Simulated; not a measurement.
Consider a 40-atom cell of (Ga,Sc)2O3 started in the corundum structure, site fractions Ga 0.875, Sc 0.125, short-range order -0.14 in the first shell of the mixed sites (0 is random, a negative value favours unlike neighbours), space group C2 at the end. Its start:

```
CELL_PARAMETERS angstrom
      0.00000    -5.88494    -4.56260
     -5.09742     2.94256    -4.56272
      5.09742     2.94256    -4.56272
ATOMIC_POSITIONS crystal
  Ga 0.35400 0.35734 0.85410
  Ga 0.35324 0.85400 0.35822
  Ga 0.85828 0.35863 0.35781
  Sc 0.85978 0.85584 0.85657
  Ga 0.63941 0.64288 0.14849
  Ga 0.64507 0.14604 0.64205
  Ga 0.14722 0.64156 0.64444
  Ga 0.14380 0.14562 0.14186
  Ga 0.14600 0.14590 0.64266
  Ga 0.14676 0.64178 0.14600
  Sc 0.64022 0.14343 0.14416
  Ga 0.64172 0.64219 0.64137
  Ga 0.86059 0.85151 0.35712
  Ga 0.85493 0.35795 0.85396
  Ga 0.35620 0.85814 0.85438
  Ga 0.35278 0.35556 0.35844
  O  0.74689 0.90134 0.59112
  O  0.75311 0.40888 0.09866
  O  0.25000 0.90215 0.09785
  O  0.25000 0.39997 0.60003
  O  0.25598 0.09958 0.40171
  O  0.24402 0.59829 0.90042
  O  0.75000 0.10986 0.89014
  O  0.75000 0.59583 0.40417
  O  0.90672 0.09625 0.25173
  O  0.90270 0.59394 0.74477
  O  0.40599 0.10001 0.75189
  O  0.39771 0.59370 0.24976
  O  0.11165 0.90391 0.74475
  O  0.09665 0.40191 0.25322
  O  0.59428 0.88885 0.25059
  O  0.59699 0.40592 0.75206
  O  0.10229 0.75024 0.40630
  O  0.09401 0.24811 0.89999
  O  0.59328 0.74827 0.90375
  O  0.59730 0.25523 0.40606
  O  0.90301 0.24794 0.59408
  O  0.90572 0.74941 0.11115
  O  0.38835 0.25525 0.09609
  O  0.40335 0.74679 0.59809
```

Calculation: PBE (plane waves to 420 eV, PAW). No spin–orbit coupling; PBE gaps are too small against experiment. Its k-point mesh 3×3×3, Fermi–Dirac width 0.01 eV.

Task: Predict the alloy's volume, bond lengths and gap.

Result: 
- volume per atom: 10.30 Å³
- Ga–O bonds: 2.036 Å on average, from 1.937 to 2.181 (84)
- O–Sc bonds: 2.107 Å on average, from 2.037 to 2.187 (12)
- PBE gap over the mesh and listed points off it: 2.72 eV
